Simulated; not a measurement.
Effect of tensor shear ε_xy = −3.33 % on Os

The reference is Os in the hcp (Mg type) structure (space group P6_3/mmc, No. 194; a = 2.7543 Å, c = 4.3474 Å; relaxed with 0.1 eV smearing). Axes: x lies along a and z along c of the hexagonal cell.

The change: a pure shear with ε_xy = ε_yx = -0.0333; the atoms relax in the strained cell.

Method: PBE (plane waves to 420 eV, PAW, no SOC). Γ-centred 24×24×13 mesh, Fermi–Dirac width 0.1 eV.

* **Volume per atom**: 14.27 Å³ (base 14.28 Å³)
* **Space group**: P2_1/m (No. 11) (base P6_3/mmc (No. 194))
* **Shortest interatomic distance**: 2.675 Å (base 2.693 Å)
* **Energy relative to the base (free energy F)**: +50 meV/atom
* **Pressure (mean of the normal stresses, compression positive)**: 1.7 GPa (base 0.0 GPa)
* **Band gap**: zero (base zero)
* **Stress (xx, yy, zz, yz, xz, xy; compression positive)**: (1.3, 3.6, 0.2, 0.0, 0.0, 16.8) GPa

Final structure:

```
Os
1.0
    2.75433    -0.09172     0.00000
   -1.45660     2.43118     0.00000
    0.00000     0.00000     4.34739
Os
2
Cartesian
 -0.04437   1.59068   3.26054
  1.34210   0.74878   1.08685
```

Whether these cells are dynamically stable was not tested. All final runs are without spin polarisation.

The program is a code for electronic structure.
